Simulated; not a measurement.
## C axis length of CuC6 (model structure, P6/mmm, No. 191, 7 atoms in the cell) at several levels of theory

No measured value is used here. The relaxations end in two kinds of structure: compact under LDA, PBEsol and r²SCAN, and with the carbon layers far apart under PBE and PBE-D3(BJ). The spread is thus not that of one bound structure, and where layers are held weakly, the energy changes little with the c axis, so that PBE's length in particular is only loosely fixed.

```csv
level (code),value (Å)
LDA,3.629
PBE,6.985
PBEsol,3.778
PBE-D3(BJ),5.429
r²SCAN,3.909
```

LDA, PBE, PBEsol, PBE-D3(BJ), r²SCAN: the run has no spin polarisation, so it can have missed a magnetic state. PBE-D3(BJ): a distance lies near a switch of the dispersion term, which can move the cell. Cutoffs differ between the levels. The program's density-functional and Hartree–Fock values are scalar-relativistic unless marked +SOC, with PAW data made under PBE.

A model structure was made by putting elements into a prototype or built by hand; it is no filed structure, need not be a known phase, and can be a saddle point held by its symmetry.

The program is a code for electronic structure.
